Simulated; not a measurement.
## (Zn,Cd)Se: Cd$_{5}$Zn$_{3}$Se$_{8}$

A 32-atom cell of (Zn,Cd)Se started in the zinc blende structure, site fractions Zn 0.375, Cd 0.625, short-range order -0.07 among the nearest mixed sites (0 is random, a negative value favours unlike neighbours), space group C2 at the end.

The mixing enthalpy is taken against the end members in the zinc blende type (which need not be the stable form of CdSe), relaxed in the same cell and mesh.

The numbers are results of PBE (plane waves to 420 eV, PAW), not measurements. Scalar-relativistic, without spin–orbit coupling; PBE gaps are too small against experiment. Its k-point mesh 3×3×3, Fermi–Dirac width 0.01 eV.

- volume per atom: 27.24 Å³
- Cd–Se bonds: 2.672 Å on average, from 2.652 to 2.687 (40)
- Se–Zn bonds: 2.505 Å on average, from 2.484 to 2.524 (24)
- mixing enthalpy per site of the mixed sublattice: 20 meV
- departure of the mean lattice parameter from Vegard's line: under 0.15 %, inside the noise of the relaxations
- PBE gap over the mesh and listed points off it: 0.66 eV
- gap bowing from this cell (PBE): 0.4 eV

```yaml
crystal:
  lattice:
    - [-6.01636, 6.01695, 6.01834]
    - [6.01636, -6.01804, 6.01943]
    - [6.01636, 6.01804, -6.01943]
  atoms:
    - { symbol: Cd, position: [0.99552, 0.23917, 0.74473] }
    - { symbol: Cd, position: [0.99416, 0.49921, 0.49516] }
    - { symbol: Zn, position: [0.00509, 0.75930, 0.25555] }
    - { symbol: Cd, position: [0.24539, 0.00021, 0.74448] }
    - { symbol: Zn, position: [0.00288, 0.99862, 0.00451] }
    - { symbol: Zn, position: [0.25000, 0.24094, 0.49094] }
    - { symbol: Cd, position: [0.25461, 0.49909, 0.25482] }
    - { symbol: Cd, position: [0.50448, 0.74920, 0.74364] }
    - { symbol: Cd, position: [0.25000, 0.75930, 0.00930] }
    - { symbol: Zn, position: [0.49712, 0.00163, 0.49574] }
    - { symbol: Zn, position: [0.49491, 0.25046, 0.25421] }
    - { symbol: Cd, position: [0.74694, 0.50093, 0.74642] }
    - { symbol: Cd, position: [0.50584, 0.50100, 0.00505] }
    - { symbol: Zn, position: [0.75000, 0.75045, 0.50045] }
    - { symbol: Cd, position: [0.75306, 0.99948, 0.25399] }
    - { symbol: Cd, position: [0.75000, 0.25080, 0.00080] }
    - { symbol: Se, position: [0.24804, 0.49964, 0.99847] }
    - { symbol: Se, position: [0.25196, 0.75043, 0.75160] }
    - { symbol: Se, position: [0.25228, 0.00008, 0.48916] }
    - { symbol: Se, position: [0.49682, 0.24554, 0.01424] }
    - { symbol: Se, position: [0.24772, 0.23688, 0.24780] }
    - { symbol: Se, position: [0.48258, 0.48274, 0.73450] }
    - { symbol: Se, position: [0.51368, 0.76605, 0.49580] }
    - { symbol: Se, position: [0.76430, 0.00008, 0.00220] }
    - { symbol: Se, position: [0.50585, 0.01773, 0.26518] }
    - { symbol: Se, position: [0.73570, 0.23790, 0.73578] }
    - { symbol: Se, position: [0.73376, 0.50021, 0.48588] }
    - { symbol: Se, position: [0.99415, 0.75933, 0.01188] }
    - { symbol: Se, position: [0.76624, 0.75213, 0.26645] }
    - { symbol: Se, position: [0.98632, 0.98212, 0.75236] }
    - { symbol: Se, position: [0.01742, 0.25192, 0.50016] }
    - { symbol: Se, position: [0.00318, 0.51743, 0.24873] }
```
